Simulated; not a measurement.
# A computed series for ZrSe2: response to strain

Base system: ZrSe2 in the CdI2 type structure (space group P-3m1, No. 164; layered, stacked along the Cartesian z axis; relaxed with 0.1 eV smearing).

```
ZrSe2
1.0
    3.65982     0.00000     0.00000
   -1.82991     3.16950     0.00000
    0.00000     0.00000     5.84124
Zr Se
1 2
Cartesian
  0.00000   0.00000   0.00000
  0.00000   2.11300   1.60838
  1.82991   1.05650   4.23287
```

Cartesian axes are those of the cell as printed.

Strains are applied to the cell and any free atomic positions relax.

Method: PBEsol-D3(BJ), scalar-relativistic without spin-orbit coupling.

Notes on the quantities. energy relative to the base: free energy F; pressure: mean of the normal stresses, compression positive.

```json
[
 {"change": "base", "largest internal atomic displacement": "–", "energy relative to the base": "0 meV/atom", "pressure": "0.0 GPa"},
 {"change": "uniaxial strain ε_zz = −2.50 %", "largest internal atomic displacement": "0.028 Å", "energy relative to the base": "+4.1 meV/atom", "pressure": "1.2 GPa"},
 {"change": "uniaxial strain ε_zz = −2.00 %", "largest internal atomic displacement": "0.022 Å", "energy relative to the base": "+2.6 meV/atom", "pressure": "0.9 GPa"},
 {"change": "uniaxial strain ε_zz = −1.50 %", "largest internal atomic displacement": "0.017 Å", "energy relative to the base": "+1.4 meV/atom", "pressure": "0.7 GPa"},
 {"change": "uniaxial strain ε_zz = −1.00 %", "largest internal atomic displacement": "0.011 Å", "energy relative to the base": "+0.6 meV/atom", "pressure": "0.4 GPa"},
 {"change": "uniaxial strain ε_zz = −0.50 %", "largest internal atomic displacement": "–", "energy relative to the base": "+0.1 meV/atom", "pressure": "0.2 GPa"},
 {"change": "uniaxial strain ε_zz = +1.00 %", "largest internal atomic displacement": "0.013 Å", "energy relative to the base": "+0.6 meV/atom", "pressure": "-0.3 GPa"},
 {"change": "uniaxial strain ε_zz = +1.50 %", "largest internal atomic displacement": "0.019 Å", "energy relative to the base": "+1.2 meV/atom", "pressure": "-0.5 GPa"},
 {"change": "uniaxial strain ε_zz = +2.50 %", "largest internal atomic displacement": "0.031 Å", "energy relative to the base": "+3.2 meV/atom", "pressure": "-0.8 GPa"},
 {"change": "uniaxial strain ε_zz = +3.00 %", "largest internal atomic displacement": "0.038 Å", "energy relative to the base": "+4.4 meV/atom", "pressure": "-0.9 GPa"}
]
```

Stability against distortions was not tested. The final runs are not spin-polarised.
